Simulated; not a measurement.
```yaml
crystal:
  lattice:
    - [-0.06995, 6.77833, 6.52905]
    - [6.74791, -0.32693, 6.78534]
    - [6.47095, 6.75254, -0.04597]
  atoms:
    - { symbol: Si, position: [0.04027, 0.99570, 0.98010] }
    - { symbol: C, position: [0.25575, 0.23503, 0.25698] }
    - { symbol: Si, position: [0.00590, 0.31804, 0.35540] }
    - { symbol: Si, position: [0.93277, 0.87758, 0.28274] }
    - { symbol: Si, position: [0.33928, 0.99987, 0.34915] }
    - { symbol: Si, position: [0.89818, 0.90588, 0.91477] }
    - { symbol: Si, position: [0.32425, 0.34072, 0.33193] }
    - { symbol: Si, position: [0.91327, 0.27719, 0.87405] }
    - { symbol: Si, position: [0.37848, 0.29505, 0.00280] }
    - { symbol: C, position: [0.29072, 0.92249, 0.85487] }
    - { symbol: Si, position: [0.83939, 0.48486, 0.55558] }
    - { symbol: C, position: [0.13759, 0.75394, 0.33849] }
    - { symbol: Si, position: [0.47996, 0.91792, 0.09375] }
    - { symbol: Si, position: [0.72399, 0.13636, 0.77848] }
    - { symbol: Si, position: [0.10623, 0.53540, 0.47855] }
    - { symbol: C, position: [0.72613, 0.33561, 0.79050] }
    - { symbol: C, position: [0.49088, 0.11494, 0.89894] }
    - { symbol: Si, position: [0.32821, 0.77527, 0.09398] }
    - { symbol: C, position: [0.44853, 0.92053, 0.52228] }
    - { symbol: Si, position: [0.37342, 0.11570, 0.77672] }
    - { symbol: Si, position: [0.16621, 0.49869, 0.89209] }
    - { symbol: Si, position: [0.72588, 0.75359, 0.16006] }
    - { symbol: Si, position: [0.48710, 0.11558, 0.49136] }
    - { symbol: Si, position: [0.69035, 0.76404, 0.42390] }
    - { symbol: Si, position: [0.90768, 0.49635, 0.13070] }
    - { symbol: Si, position: [0.15495, 0.37362, 0.73812] }
    - { symbol: C, position: [0.55450, 0.38560, 0.92534] }
    - { symbol: Si, position: [0.75790, 0.37665, 0.11233] }
    - { symbol: Si, position: [0.89080, 0.09855, 0.50548] }
    - { symbol: Si, position: [0.16914, 0.77014, 0.74013] }
    - { symbol: Si, position: [0.49496, 0.49592, 0.07756] }
    - { symbol: C, position: [0.32582, 0.86847, 0.70984] }
    - { symbol: Si, position: [0.12969, 0.86258, 0.47711] }
    - { symbol: Si, position: [0.76184, 0.13214, 0.33590] }
```

Method: PBE (plane waves to 420 eV, PAW). Spin–orbit coupling is left out; PBE gaps are too small against experiment. Its k-point mesh 3×3×3, Fermi–Dirac width 0.01 eV.

**Question.** Give the composition and order of this alloy cell, and its volume, bond lengths and gap.

**Answer.** A 34-atom cell of (Si,C) started in the type-II clathrate frame structure, site fractions Si 0.765, C 0.235, short-range order +0.02 among the nearest mixed sites of the first mixed sublattice (0 is random, a negative value favours unlike neighbours), space group P1 at the end.
- volume per atom = 18.07 Å³
- Si–Si bonds (within 1.22 times the sum of covalent radii) = 2.346 Å on average, from 2.269 to 2.454 (40)
- C–Si bonds (within 1.22 times the sum of covalent radii) = 1.970 Å on average, from 1.864 to 2.136 (24)
- C–C bonds (within 1.22 times the sum of covalent radii) = 1.499 Å on average, from 1.478 to 1.522 (3)
- PBE gap over the mesh and listed points off it = closed or nearly so, in a cell where one C–C link of the frame has broken and left two threefold carbon atoms. No magnetic moments were set, so a spin-polarised state, which could change the gap, wasn't tried.
